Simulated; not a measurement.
Abridged output:

```
Relaxation: its limit of steps is 50 (relax.max_steps)
Pseudopotential: N, paw, valence charge 5
Pseudopotential: Zr, paw, valence charge 12
Crystal: 2 atoms, lattice volume = 23.678 Å³
Basis set: ecut = 500 eV, 601 PW (Γ), exchange–correlation on 96×96×96 points (64 copies of the dense FFT grid, shifted against one another)
Bands: 13, of which v1, the nominal top of the filled ones, is band 9 counted from 1 (8 counted from 0)
Symmetry: 16 space group operations
k-points: 834 of 10648
Functional: x = r2scan, c = r2scan; τ floored in thin density (d = 2e-4 eV/Å³)
SCF iter   1: F=—  HF=-4583.643086 eV  |F-HF|=—  |Δ(HF+E_count)|=         —  Δρ=1.22e-2  dr2=4.21e-2  dr2_τ=1.23e-1  ethr=1.77e-3  ⟨swp⟩=5.0  Hψ=54790  notcnv=0
SCF iter   2: F=—  HF=-4583.718573 eV  |F-HF|=—  |Δ(HF+E_count)|=   7.55e-2  Δρ=7.19e-3  dr2=1.15e-2  dr2_τ=5.85e-4  ethr=2.48e-4  ⟨swp⟩=2.0  Hψ=25013  notcnv=0  defer=7
SCF 1 converged in 9 iterations: F = -4583.717525 eV  dr2 = 1.22e-11
relax step   1: F+E_penalty+E_count = -4583.71752507 eV  Δ(F+E_penalty+E_count) = +0.000e0 eV  max|allowed force component| = 9.466e-30 eV/Å  Δτ_max = 0.0000 Å  (9 SCF iters, accepted)
Crystal: 2 atoms, lattice volume = 23.678 Å³
SCF iter   1: F=—  HF=-4583.717525 eV  |F-HF|=—  |Δ(HF+E_count)|=         —  Δρ=2.25e-7  dr2=1.22e-11  dr2_τ=1.11e-12  ethr=1.00e-12  ⟨swp⟩=1.0  Hψ=57855  notcnv=0  defer=5
SCF iter   2: F=-4583.717525 eV  HF=-4583.717525 eV  |F-HF|=5.46e-12  |Δ(HF+E_count)|=  9.09e-13  Δρ=1.64e-7  dr2=4.61e-12  dr2_τ=1.14e-12  ethr=1.00e-12  ⟨swp⟩=3.2  Hψ=28465  notcnv=0
SCF 2 converged in 2 iterations: F = -4583.717525 eV  dr2 = 4.61e-12
SCF converged after 2 iterations
Free energy (F): -4583.717525 eV
Internal energy: -4583.696997 eV  (E = F + TS)
E sigma→0 (E₀):  -4583.707261 eV
Entropy (-TS):   -0.020528 eV (-10.264 meV/atom)
Fermi energy:    18.229144 eV
--- Forces (eV/Å), atoms counted from 1 ---
  atom   1  N      0.00000000     0.00000000     0.00000000
  atom   2  Zr     0.00000000    -0.00000000    -0.00000000
--- Stress (GPa, compression-positive) ---
       11.295545       0.000000      -0.000000
        0.000000       2.223519      -0.000000
       -0.000000       0.000000       2.223519
  P = ⅓ Tr σ = 5.2475 GPa (52.475 kbar)
--- Relaxed structure (1 steps of the walk, 1 accepted, 0 SCFs on fresh bases) ---
  atoms:
    - { symbol: N, position: [0.0, 0.0, 0.0] }
    - { symbol: Zr, position: [0.5000000000000002, 0.49999999999999994, 0.4999999999999999] }
```

What was computed, and what are the main results?

ZrN, 2 atoms in the cell, with plane-wave PAW DFT at the r2SCAN level (500 eV), without spin-orbit coupling. The last SCF converged to F = -4583.717525 eV, or -2291.8588 eV per atom, at a pressure of 5.25 GPa. The total energy compares only with runs of the same code, potentials and settings.

The cells carry an imposed strain or load. No phonon test of stability was made. The final runs are not spin-polarised. The cell was made from ZrN in the rock salt structure (space group Fm-3m, No. 225) by this change: uniaxial strain ε_xx = −1.83 %.

Keys are those of the program.
